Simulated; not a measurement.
Base system: ZnSiP₂ in the chalcopyrite structure (space group I-42d, No. 122; a = 5.3064 Å, c = 10.3798 Å). Axes: x, y, z lie along a, b, c of the conventional cell.

Method: LDA, no spin-orbit coupling.

It is then changed as follows: tensor shear ε_xz = +2.00 % (engineering shear γ = 0.0400); the atoms relax in the strained cell.

Problem. Predict the stress tensor and what it implies for the stiffness.

Solution. Stress of the strained cell less that of the base (GPa, compression positive):
```
   0.06    0.00   -3.02
   0.00   -0.02    0.00
  -3.02    0.00    0.06
```

Then −Δσ/γ with γ = 2ε = 0.0400 gives secant stiffness values (nonlinear terms included at this strain): C55 ≈ 75 GPa.

As a check, the harmonic strain energy −½ V₀ Δσ:ε is 6.9 meV/atom; the computed energy rise is 6.9 meV/atom.

Whether these cells are dynamically stable was not tested.
